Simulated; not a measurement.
**CdSe, response to strain**

Consider CdSe in the wurtzite structure (space group P6_3mc, No. 186; a = 4.302 Å, c = 7.021 Å).

Strains are applied to the cell and any free atomic positions relax.

Computed with DFT with PBEsol, PAW potentials and a 420 eV plane-wave cutoff, scalar-relativistic without spin-orbit coupling.

Notes on the quantities. pressure: mean of the normal stresses, compression positive.

```
isotropic strain (%)  pressure (GPa)
--------------------  --------------
-3                               5.9
-2.4                             4.5
-1.8                             3.2
-1.2                             2.0
-0.6                               ?
0                                0.0
```

Fit P = P₀ − Bδ + Cδ² with δ = (1 + ε)³ − 1 to the rows shown and predict the withheld row.

Least squares on the printed values gives P₀ = 0.0 GPa, B = 48.9 GPa (at held cell shape), C = 214 GPa (largest residual 0.0 GPa); this predicts 0.9 GPa, and the run gives 1.0 GPa, in agreement.

No phonon test of stability was made.
